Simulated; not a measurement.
The reference is a 16-atom supercell of TiAl (space group P4/mmm, No. 123) at its relaxed geometry.

```
TiAl
1.0
    5.62584     0.00000    -4.05841
    0.00000     5.62584    -4.05841
    0.00000     5.62584     4.05841
Al Ti
8 8
Direct
  0.25000   0.75000   0.50000
  0.25000   0.00000   0.75000
  0.25000   0.25000   0.00000
  0.25000   0.50000   0.25000
  0.75000   0.25000   0.50000
  0.75000   0.75000   0.00000
  0.75000   0.50000   0.75000
  0.75000   0.00000   0.25000
  0.00000   0.00000   0.00000
  0.00000   0.25000   0.25000
  0.00000   0.50000   0.50000
  0.00000   0.75000   0.75000
  0.50000   0.50000   0.00000
  0.50000   0.00000   0.50000
  0.50000   0.75000   0.25000
  0.50000   0.25000   0.75000
```

Level of theory: r2SCAN/PAW, without spin-orbit coupling.

For the base:

| Quantity | Value |
|---|---|
| Mean distance from the defect site to its nearest host atoms | 2.81 Å |
| Pressure | 0.0 GPa |

The change: one Al atom is replaced by Tl, atoms relaxed at fixed cell, starting from a slightly rattled geometry.

Tabulated Pauling electronegativity and covalent radius: Al 1.61, 1.21 Å; Tl 1.62, 1.45 Å.

Q: How does this affect the mean distance from the defect site to its nearest host atoms?

A: The mean distance from the defect site to its nearest host atoms grows by 0.012 Å to 2.83 Å.

Q: What does the calculation give for the largest displacement of a host atom from its site in the perfect cell after the change?

A: The largest displacement of a host atom from its site in the perfect cell is 0.09 Å.

Q: Predict the new pressure.

A: The pressure goes from zero to 3.0 GPa.

The cell is small, so the values are those of an ordered compound at a high defect concentration; dilute-limit values will differ. All final runs are without spin polarisation. The defect cell is not spin-polarised.
